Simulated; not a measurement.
Starting structure for SiH2 on the (100) surface of silicon (p(2x2) alternately buckled dimers; a constructed slab, bottom: dihydride, held), one in a cell of 60 Å², started at the site 'bridge Si-Si (span 3.9 Å)'.

```yaml
crystal:
  lattice:
    - [7.73575, 0.00000, 0.00000]
    - [0.00000, 7.73575, 0.00000]
    - [0.00000, 0.00000, 30.00000]
  atoms:
    - { symbol: Si, position: [0.25000, 0.00000, 0.35325] }
    - { symbol: Si, position: [0.75000, 0.00000, 0.35325] }
    - { symbol: Si, position: [0.25000, 0.50000, 0.35325] }
    - { symbol: Si, position: [0.75000, 0.50000, 0.35325] }
    - { symbol: Si, position: [0.25000, 0.25000, 0.39883] }
    - { symbol: Si, position: [0.75000, 0.25000, 0.39883] }
    - { symbol: Si, position: [0.25000, 0.75000, 0.39883] }
    - { symbol: Si, position: [0.75000, 0.75000, 0.39883] }
    - { symbol: Si, position: [0.99745, 0.25008, 0.44428] }
    - { symbol: Si, position: [0.50255, 0.24992, 0.44428] }
    - { symbol: Si, position: [0.99745, 0.74992, 0.44428] }
    - { symbol: Si, position: [0.50255, 0.75008, 0.44428] }
    - { symbol: Si, position: [0.99072, 0.00000, 0.48972] }
    - { symbol: Si, position: [0.50249, 0.00000, 0.48983] }
    - { symbol: Si, position: [0.99751, 0.50000, 0.48983] }
    - { symbol: Si, position: [0.50928, 0.50000, 0.48972] }
    - { symbol: Si, position: [0.24575, 0.00000, 0.53172] }
    - { symbol: Si, position: [0.74572, 0.00000, 0.53876] }
    - { symbol: Si, position: [0.25425, 0.50000, 0.53172] }
    - { symbol: Si, position: [0.75428, 0.50000, 0.53876] }
    - { symbol: Si, position: [0.25000, 0.25000, 0.57617] }
    - { symbol: Si, position: [0.75000, 0.25000, 0.58573] }
    - { symbol: Si, position: [0.25000, 0.75000, 0.57617] }
    - { symbol: Si, position: [0.75000, 0.75000, 0.58573] }
    - { symbol: Si, position: [0.01388, 0.23498, 0.62742] }
    - { symbol: Si, position: [0.48612, 0.26502, 0.62742] }
    - { symbol: Si, position: [0.01388, 0.76502, 0.62742] }
    - { symbol: Si, position: [0.48612, 0.73498, 0.62742] }
    - { symbol: Si, position: [0.08215, 0.00000, 0.67655] }
    - { symbol: Si, position: [0.36983, 0.00000, 0.65093] }
    - { symbol: Si, position: [0.13017, 0.50000, 0.65093] }
    - { symbol: Si, position: [0.41785, 0.50000, 0.67655] }
    - { symbol: H, position: [0.39698, 0.00000, 0.32167] }
    - { symbol: H, position: [0.10302, 0.00000, 0.32167] }
    - { symbol: H, position: [0.89698, 0.00000, 0.32167] }
    - { symbol: H, position: [0.60302, 0.00000, 0.32167] }
    - { symbol: H, position: [0.39698, 0.50000, 0.32167] }
    - { symbol: H, position: [0.10302, 0.50000, 0.32167] }
    - { symbol: H, position: [0.89698, 0.50000, 0.32167] }
    - { symbol: H, position: [0.60302, 0.50000, 0.32167] }
    - { symbol: Si, position: [0.10616, 0.25000, 0.71522] }
    - { symbol: H, position: [0.25482, 0.25000, 0.74689] }
    - { symbol: H, position: [0.95750, 0.25000, 0.74689] }
```

These are PBE (plane waves to 420 eV, PAW) values and carry that method's errors.

Slab: 43 atoms, 10.6 Å thick at the start with caps and adatoms under the adsorbate (thin: gaps and levels are the slab's own); k 3x3x1, smearing 0.01 eV, dipole-corrected; 20 atoms held, the rest relaxed; no symmetry held; no spin, no spin-orbit, no U, no dispersion correction. Held atoms (counted from 1): 1, 2, 3, 4, 5, 6, 7, 8, 9, 10, 11, 12, 33, 34, 35, 36, 37, 38, 39, 40.

Question: Which atoms move most when this structure relaxes, how far, and what energy is gained?

Answer: the energy falls by 1.52 eV. At the end it is bonded to 2 Si. In PBE it is, or lies within 0.03 eV of, the lowest of the starts that converged. Moves over a fifth of the largest (Å, atoms counted from 1):

| atom | Δx | Δy | Δz |
|---|---|---|---|
| H42 | -1.36 | -0.09 | 0.58 |
| H43 | -1.08 | -0.09 | -0.77 |
| Si41 | -0.73 | -0.03 | 0.12 |
| Si31 | -0.20 | -0.24 | 0.51 |
| Si25 | 0.04 | 0.12 | -0.31 |
| Si29 | 0.03 | 0.15 | -0.30 |
| Si27 | -0.07 | -0.19 | 0.23 |

Path of the relaxation:

```
step  E − E_final (eV)  largest force component (eV/Å)
----  ----------------  ------------------------------
1                1.525                           1.422
3                0.332                           0.513
5                0.111                           0.145
7                0.058                           0.188
8                0.039                           0.258
10               0.018                           0.200
12               0.003                           0.153
15               0.000                           0.004
```
